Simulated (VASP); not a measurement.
# KF: shear stress against shear

KF (rock salt, Fm-3m, 18.732 Å³/atom and stress up to 0.06 GPa in the relaxed cell, cube axes along x, y and z) under an engineering shear γ in the xy plane. PBEsol in VASP (plane waves, PAW), 600 eV, 10×10×10 Γ-centred mesh, Gaussian smearing 0.05 eV; ions are relaxed, or left where forces stay under 0.02 eV/Å, within the symmetry of each cell. Stress is positive for a compressed cell.

Here s stands for strain and y for shear stress.

| strain (%) | shear stress (GPa) |
|---|---|
| 0.00 | 0.00 |
| 0.50 | -0.07 |
| 1.00 | -0.13 |
| 1.50 | -0.20 |
| 3.00 | ? |

Fit y of the 4 rows that show it with a straight line. Means: s 0.75000, y -0.100. About the means, the sum of products is -0.16500 and the sum of squares of s is 1.2500; the slope is their ratio. Least squares gives y = -0.001 - 0.1320·s. Residuals (row less fit): 0.001, -0.003, 0.003, -0.001; standard error 0.003 (degrees of freedom: 2). The slope gives the elastic constant C44 = 13.2 ± 0.3 GPa (± standard error of the fit, which holds the terms cut off).

Task: What does the fit predict for y at s = 3.00, and how far is the calculated value from it?

Result: y = -0.001 - 0.1320 × 3.0 = -0.397 GPa. The calculation gives -0.40 GPa, which the fit meets to the printed digits. The row lies outside the fitted rows, so this is an extrapolation. The scatter of the fitted rows lies at the last printed digit.

Rows are the converged runs of the series near zero and its far end, less any whose ions stayed unrelaxed beside relaxed ones; series whose fitted rows scatter by over a few per cent of the range, as at a crossing or softening among them, aren't shown in this form. Most that stay on the fit to the last digits aren't either.
